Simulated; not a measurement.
Bond-angle distributions (per cent of the angles at each element, bins of 10°) of a relaxed model of amorphous Ge24S48 at 2.75 g/cm³. Level of theory: PBE, scalar-relativistic without spin-orbit coupling (plane waves to 420 eV, PAW).

It comes from a melt-quench run on a machine-learned potential (CHGNet), relaxed afterwards by DFT. The hot cell started wider than the set density and was brought back towards it in steps. It is the lowest in DFT energy of 4 quenches. It is a model cell: composition and starting density were chosen by hand, and all elements were melted together. No dispersion term was used. Its density started from a set value of 2.75 and ended at 2.75 g/cm³. The simulated quench (nominally 86 K/ps over its main leg) is rapid and tends to freeze in more defects than a deposited or slowly cooled glass has. Values belong to this one cell and scatter from quench to quench. The volume was held where the preparation left it and the shape relaxed, at a PBE pressure of 0.8 GPa. Stress components on the final sampling reach 0.8 GPa.

Bonds are counted up to Ge-Ge 2.85 Å, Ge-S 2.76 Å, S-S 2.39 Å.

```json
[
 {"angle (°)": "50-60", "at Ge": "0", "at S": "0"},
 {"angle (°)": "60-70", "at Ge": "0", "at S": "0"},
 {"angle (°)": "70-80", "at Ge": "1", "at S": "15"},
 {"angle (°)": "80-90", "at Ge": "6", "at S": "20"},
 {"angle (°)": "90-100", "at Ge": "22", "at S": "15"},
 {"angle (°)": "100-110", "at Ge": "25", "at S": "30"},
 {"angle (°)": "110-120", "at Ge": "38", "at S": "17"},
 {"angle (°)": "120-130", "at Ge": "8", "at S": "3"},
 {"angle (°)": "130-140", "at Ge": "0", "at S": "0"},
 {"angle (°)": "140-150", "at Ge": "0", "at S": "0"},
 {"angle (°)": "150-160", "at Ge": "0", "at S": "0"},
 {"angle (°)": "160-170", "at Ge": "0", "at S": "0"},
 {"angle (°)": "170-180", "at Ge": "0", "at S": "0"}
]
```

They go with these counts of neighbours within the cut-offs, cation contacts included: Ge mean 3.8, most often 4; S mean 2.1, most often 2.
